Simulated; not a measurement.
Start from KTaO₃ in the cubic perovskite structure (space group Pm-3m, No. 221; a = 3.990 Å).

Computed with r2SCAN, scalar-relativistic without spin-orbit coupling and without spin polarisation, so a magnetic state of the doped holes was not tried.

Before the change:

The gap between the host's bands is 2.63 eV.

One thing is altered: hole doping at 1.0×10^22 cm⁻³ (0.635 per cell), with a uniform compensating background at fixed cell and a 300 K Fermi–Dirac width.

Q: What happens to the Fermi level from band edge and gap between the host's bands?

A: The Fermi level relative to the doped band's edge (positive inside the band; to 0.05 eV) amounts to +0.25 eV; the gap between the host's bands rises by 0.36 eV (2.63 eV → 2.99 eV).

Carriers are added with a uniform compensating background; total energy and stress of such cells depend on the potential's zero and are not compared; many-body gap narrowing is missing at this level. With Ta present, leaving out spin-orbit coupling can change the band edges. No phonon test of stability was made.
